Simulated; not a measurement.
# CO on the 1x1 (0001) surface of hcp Ru, one in a 2x2 cell, started at the site 'hollow Ru-Ru-Ru over Ru at depth 2.1 Å'

All values below come from PBE (plane waves to 420 eV, PAW).

Model: 18-atom slab, 6.3 Å thick at the start under the adsorbate (thin: gaps and levels are the slab's own), 6x6x1 mesh, Fermi-Dirac 0.1 eV, dipole correction, 8 atoms held, the rest relaxed; symmetry of the start imposed; no spin, no spin-orbit, no U, no dispersion correction. At the end it is bonded to 3 Ru. In PBE it is, or lies within 0.03 eV of, the lowest of the starts that converged.

```yaml
adsorption energy against CO(g): -180 kJ/mol
work_function_of_the_top_face: 6.16 eV
change_of_the_work_function: 1.16 eV
change_of_the_step_from_the_bottom_to_the_top_vacuum_level_against_the_clean_slab: 1.16 eV
height of the binding atom over the mean of the host atoms within 0.3 Å of the top one: 1.405 Å
nearest_host_atoms_of_the_binding_atom: Ru at 2.12 Å, Ru at 2.12 Å, Ru at 2.12 Å
largest_move_of_a_host_atom: 0.06 Å
cost: about 7 core-minutes (a rough figure)
```

A negative adsorption energy means that the adsorbate is more stable on the surface than in its reference.
